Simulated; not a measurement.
Energy of SnS (space group No. 187) less that of SnS (space group No. 62), by level of theory

The No. 187 cell is a hypothetical SnS in the tungsten carbide structure. No measured value is used here.

```json
[
 {"level (code)": "PBE", "value (meV/atom)": "177"},
 {"level (code)": "PBEsol", "value (meV/atom)": "168"},
 {"level (code)": "PBE-D3(BJ)", "value (meV/atom)": "176"}
]
```

PBE-D3(BJ): a distance lies near a switch of the dispersion term, which can move the cell. Each level is taken at its own relaxed cell. The program's density-functional and Hartree–Fock values are scalar-relativistic unless marked +SOC, with PAW data made under PBE.

The program is an electronic-structure code.
